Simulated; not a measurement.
**Thickness series in GaAs**

The parent structure is GaAs in the zinc blende structure (space group F-43m, No. 216).

```xyz
2
Lattice="0.0000 2.8328 2.8328 2.8328 0.0000 2.8328 2.8328 2.8328 0.0000" Properties=species:S:1:pos:R:3 pbc="T T T"
As     4.2492     4.2492     4.2492
Ga     0.0000     0.0000     0.0000
```

Cartesian axes are those of the cell as printed.

Free-standing slabs (2 atom(s) a layer) normal to [110] with 15 Å of vacuum; in-plane cell held at bulk. The atoms were relaxed from the bulk cut and kept its symmetry, so the single layer stayed flat and could not buckle.

Method: plane-wave PAW DFT at the r2SCAN level (unnamed code 500 eV), no spin-orbit coupling, earlier PAW set.

Notes on the quantities. layer's space group: with vacuum.

```
change    band gap  smallest direct gap  layer's space group  shortest interatomic distance
--------  --------  -------------------  -------------------  -----------------------------
base       0.97 eV              0.97 eV                    –                        2.453 Å
1 layer       zero                    –        Pmm2 (No. 25)                        2.270 Å
2 layers       ___              2.12 eV      Pmn2_1 (No. 31)                        2.387 Å
3 layers   0.52 eV              1.15 eV        Pmm2 (No. 25)                        2.424 Å
4 layers       ___              1.68 eV      Pmn2_1 (No. 31)                        2.418 Å
5 layers   1.07 eV              1.46 eV        Pmm2 (No. 25)                        2.417 Å
6 layers   1.23 eV              1.44 eV      Pmn2_1 (No. 31)                        2.420 Å
7 layers   1.07 eV                  ___        Pmm2 (No. 25)                        2.418 Å
```

Q: Complete the table.

A: 
- 2 layers, band gap: 1.91 eV
- 4 layers, band gap: 1.31 eV
- 7 layers, smallest direct gap: 1.35 eV

No phonon test of stability was made. All final runs are without spin polarisation. The zero gap of the single layer belongs to this flat structure and can change with buckling or with the level of theory.
